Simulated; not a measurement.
# Run on a (111) slab of BaZrO3 (cut from a parent of space group no. 221; 15 atoms in the cell): self-consistent single point

Computed with PBE, PAW files (plane waves).

Input:

Input:
```yaml
crystal:
  lattice:
    - [6.08470300, 0.00000000, 0.00000000]
    - [3.04235200, 5.26950800, 0.00000000]
    - [0.00000000, 0.00000000, 16.08010000]
  atoms:
    - { symbol: Ba, position: [0.63616900, 0.63616900, 0.38656500] }
    - { symbol: Ba, position: [0.30283600, 0.30283600, 0.53780800] }
    - { symbol: Ba, position: [0.96950200, 0.96950200, 0.68905700] }
    - { symbol: Zr, position: [0.30283600, 0.30283600, 0.31094300] }
    - { symbol: Zr, position: [0.96950200, 0.96950200, 0.46218600] }
    - { symbol: Zr, position: [0.63616900, 0.63616900, 0.61343500] }
    - { symbol: O, position: [0.63616900, 0.13616900, 0.38656500] }
    - { symbol: O, position: [0.13616900, 0.13616900, 0.38656500] }
    - { symbol: O, position: [0.13616900, 0.63616900, 0.38656500] }
    - { symbol: O, position: [0.30283600, 0.80283600, 0.53780800] }
    - { symbol: O, position: [0.80283600, 0.80283600, 0.53780800] }
    - { symbol: O, position: [0.80283600, 0.30283600, 0.53780800] }
    - { symbol: O, position: [0.96950200, 0.46950200, 0.68905700] }
    - { symbol: O, position: [0.46950200, 0.46950200, 0.68905700] }
    - { symbol: O, position: [0.46950200, 0.96950200, 0.68905700] }
kpoints:
  mp_grid: { grid: [4, 4, 1] }
hamiltonian:
  xc: pbe
  pseudopotentials: { paw: { folder: ./paw }, kind: paw }
efield:
  axis: 3
  dipole_correction: true
scf:
  occupations: { method: cold, width: 0.1 }
output:
  forces: true
  eigenvalues: true
```

Output (repeated stretches shortened):

```
WARN the atoms were moved onto the symmetric positions of the space group found under crystal.symmetry.tolerance 1.0e-5 (fractional …
WARN basis.ecutwfc = 420 eV, the default
WARN dft: RAYON_NUM_THREADS=1 ignored (pool sized by the plan → 1); use --threads N
Pseudopotentials: kind: paw
Pseudopotential: Ba, paw, valence charge 10
Pseudopotential: Zr, paw, valence charge 12
Pseudopotential: O, paw, valence charge 6
Crystal: 15 atoms, lattice volume = 515.583 Å³
Basis set: ecut = 420 eV, 10019 PW (Γ), exchange–correlation on 90×90×216 points (8 copies of the dense FFT grid, shifted against one another)
Bands: 75, of which v1, the nominal top of the filled ones, is band 60 counted from 1 (59 counted from 0)
Symmetry: 6 space group operations
Space group: P3m1 (ITA 156), of the structure as read, at distance tolerance 8.0e-5 Å
k-points: 4 of 16 (time reversal used)
Initial density: superposition of atomic densities (neutral atoms: chi_scale 0, normalization atom)
Initial wavefunctions: pseudopotential atomic-orbital guess
Eigensolver: davidson
Functional: x = pbe(κ = 0.804, μ = 0.2195149727645171), c = pbe(β = 0.06672455060314922)
SCF iter   1: F=—  HF=-35550.705105 eV  |F-HF|=—  |Δ(HF+E_count)|=         —  Δρ=1.14e-1  dr2=1.24e2  ethr=3.10e-3  p=0.008 e·Å  D=2.84e-3 V/Å  ΔV_dip=-0.05 eV  dr2_dipole=3.19e1  V_vac-E_F(+/−)=8.56/8.63 eV  ⟨swp⟩=10.5  Hψ=1670  notcnv=0
all-band conjugate gradients solve this SCF's bands
efield: sawtooth ramp at fractional position 0.9500 (placed from the atoms, in the widest stretch of the axis that holds none …
preconditioner: auto → Resta (q_TF=auto, 2.140 Å⁻¹)
SCF iter   2: F=—  HF=-35707.304416 eV  |F-HF|=—  |Δ(HF+E_count)|=    1.57e2  S|Δr|=    0.00e0  Δρ=2.85e-1  dr2=3.48e3  ethr=3.10e-3  p=-3.260 e·Å  D=-1.14e0 V/Å  ΔV_dip=18.40 eV  dr2_dipole=3.04e3  V_vac-E_F(+/−)=14.41/-3.98 eV  ⟨swp⟩=18.8  Hψ=3026 [...]
   [... lines left out ...]
SCF iter  22: F=-35521.921764 eV  HF=-35521.921764 eV  |F-HF|=8.86e-8  |Δ(HF+E_count)|=   2.44e-9  S|Δr|=    0.00e0  Δρ=1.85e-6  dr2=6.39e-8  ethr=8.33e-11  p=-0.355 e·Å  D=-1.25e-1 V/Å  ΔV_dip=2.01 eV  dr2_dipole=4.42e-8  V_vac-E_F(+/−)=5.80/3.78 [...]
WARN: efield: at this solve's end the planar-averaged density reaches 1.43e-3 e/Å³ inside the ramp window [0.8878, 0.1122] (bound 1e-5 e/Å³) …
SCF 1 converged in 22 iterations: F = -35521.921764 eV  dr2 = 6.39e-8
SCF converged after 22 iterations
Stability not checked (fill_not_monotonic)
Free energy (F): -35521.921764 eV
Harris-Foulkes:  -35521.921764 eV  (|F-HF|=8.86e-8)
Internal energy: -35521.914087 eV  (E = F + TS)
E sigma→0 (E₀):  -35521.919205 eV
Entropy (-TS):   -0.007677 eV (-0.512 meV/atom)
Fermi energy:    2.422344 eV
Dipole field:    D = -0.124527 V/Å  (p = -0.354814 e·Å, saw-weighted, corrected)
Work function:   Φ+ = withheld (plateau slope 1.0e-2 eV/Å)   Φ− = withheld (plateau slope 1.1e-1 eV/Å)
Levels:          The Fermi level and band energies are counted from a zero that moves with the ramp; work functions are not
Vacuum region:   at the solve's end the planar-averaged density reaches 1.43e-3 e/Å³ inside the ramp window [0.8878, 0.1122] (bound 1e-5 e/Å³)
--- Per-component energies (eV) ---
  E_band       = -1358.312883
  E_kinetic    = 2912.356444
  E_local      = -38887.256050  (includes V_loc(G=0)·N_el)
  E_nonlocal   = 965.508117
  E_hartree    = 18090.542512
  E_xc         = -1698.333632
  E_vxc        = -1747.742062  (∫ρ·V_xc dr)
  E_paw        = -25932.143476  (= ΣΔE_a)
  E_vpaw       = -785.979559  (= ΣTr[D̂ρ^β])
  E_aug_tail   = 0.006659  (compensation charges beyond the density's cutoff)
  E_efield     = 0.022092  (sawtooth field / dipole correction)
  E_vefield    = 3.678176  (∫n·V_field dr)
  E_ewald      = 9027.383248
  E_smearing   = -0.007677  (= −TS)
  E_closure    = -0.000000  (closes the sum)
  Σ components = -35521.921764   (vs F -35521.921764, Δ=0.00e0)
--- Forces (eV/Å), atoms counted from 1 ---
  atom   1  Ba    -0.00000000    -0.00000000     1.54337606
  atom   2  Ba    -0.00000000     0.00000000     2.32907795
  atom   3  Ba    -0.00000000    -0.00000000     0.94425231
  atom   4  Zr    -0.00000000    -0.00000000     6.06063795
  atom   5  Zr    -0.00000000     0.00000000     3.00124416
   [... lines left out ...]
  atom  11  O      1.01957832     0.58865375    -2.07042711
  atom  12  O     -0.00000006    -1.17730761    -2.07042711
  atom  13  O     -0.90719375     0.52376861    -1.44285038
  atom  14  O      0.90719380     0.52376853    -1.44285038
  atom  15  O     -0.00000005    -1.04753714    -1.44285038
  max |Σ_I F_I| component: 3.74e-3 eV/Å
--- Band table (eV) ---
  k-point 0: bands = ["-49.1039", "-47.1368", "-45.1008", "-27.1855", "-27.1855", "-27.0204", "-26.2375", "-25.3284", "-25.3284", "-25.3110", "-24.1882", "-23.6768", "-23.3261", "-23.3201", "-23.3201", "-16.4714", "-16.2779", "-16.2779", "-14.9682", [...]
  k-point 1: bands = ["-49.1039", "-47.1368", "-45.1008", "-27.1875", "-27.1857", "-27.0195", "-26.2374", "-25.3286", "-25.3281", "-25.3110", "-24.1865", "-23.6812", "-23.3287", "-23.3203", "-23.3100", "-16.4813", "-16.3135", "-16.2826", "-14.9649", [...]
  k-point 2: bands = ["-49.1039", "-47.1367", "-45.1008", "-27.1894", "-27.1858", "-27.0186", "-26.2371", "-25.3288", "-25.3273", "-25.3116", "-24.1844", "-23.6856", "-23.3310", "-23.3205", "-23.3003", "-16.4912", "-16.3462", "-16.2873", "-14.9707", [...]
  k-point 3: bands = ["-49.1039", "-47.1367", "-45.1008", "-27.1893", "-27.1860", "-27.0186", "-26.2370", "-25.3326", "-25.3238", "-25.3114", "-24.1841", "-23.6861", "-23.3307", "-23.3163", "-23.3044", "-16.4732", "-16.3792", "-16.2727", "-14.9620", [...]
```

The run converged in 22 iterations.

The starting cell comes from a database of computed structures (which also holds hypothetical and non-ambient phases and stackings), without a prior relaxation at this level. The slab is cut from that crystal, and its faces are unrelaxed. Its lattice was rescaled in the plane by a random factor within 2.5 % of one. Spin polarisation is off, though cut faces can carry moments; the slab shows no gap. Forces in this geometry exceed 1 eV/Å.
